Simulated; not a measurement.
## Point defect B interstitial in metastable polar orthorhombic ZrO2

Calculation: PBE, PAW (plane waves to 420 eV). The supercell holds 96 host sites (2×2×2 repeats of a cell of 12 atoms), with a 2×2×2 shifted k-point sampling for the final energies. Site at the start: void with 3O nearest. Charged cells carry a point-charge image correction with potential alignment at far atoms. Dielectric constants: PBE linear response of the host. Finite-size and sampling errors can reach tenths of an eV here.  Spin–orbit coupling is left out. Each state is the lowest found from its start.

Formation energies E_f are given with the Fermi level at the valence-band maximum. Chemical conditions: O-rich (Δμ(B) = -5.92 eV, bounded by B2O3 (P3_121); only phases computed here count, gases as isolated molecules at 0 K); Zr-rich (Δμ(B) = -1.53 eV, bounded by ZrB2 (P6/mmm); only phases computed here count, gases as isolated molecules at 0 K). Reference phases: B: alpha boron.

The name describes the start; the neighbours show where the atoms ended.

Charges with a result: +3, +2, +1, 0. Others weren't obtained, and one of them could lie lower, also by skipping a charge.

```
charge         moment (μB)  point group  largest move off a lattice site (Å)  neighbours of the last B atom of the defect at the end (Å)  image correction with alignment (eV)  E_f, O-rich (eV)  E_f, Zr-rich (eV)
------  ------------------  -----------  -----------------------------------  ----------------------------------------------------------  ------------------------------------  ----------------  -----------------
+3      not spin-polarised           C1                                 0.41                                      O 1.37, O 1.38, O 1.39                                  0.73              0.42              -3.97
+2†                    1.0            –                                 0.47                                      O 1.37, O 1.38, O 1.38                                  0.40                 –                  –
+1†     not spin-polarised            –                                 0.45                                      O 1.38, O 1.39, O 1.40                                  0.16                 –                  –
0†                     1.0            –                                 0.48                                      O 1.37, O 1.38, O 1.38                                  0.00             11.09               6.70
```

† Not settled in this cell, so no level is given: charge +2: carriers not clearly localised; charge +1: carriers not clearly localised; charge 0: carriers not clearly localised.

Point groups are those of the whole cell at tolerances of 0.03 and 0.1 Å ("near" where only the looser one holds); none is given for unsettled states.

Not the lowest form: the same atoms on another site or from another start ended lower, by 0.14 eV at charge +2; by 0.29 eV at charge +1; by 0.25 eV at charge 0.

Flagged in the runs: a host whose relaxation on this sampling wasn't shown to rest, a strain field that reaches the edge of the cell.
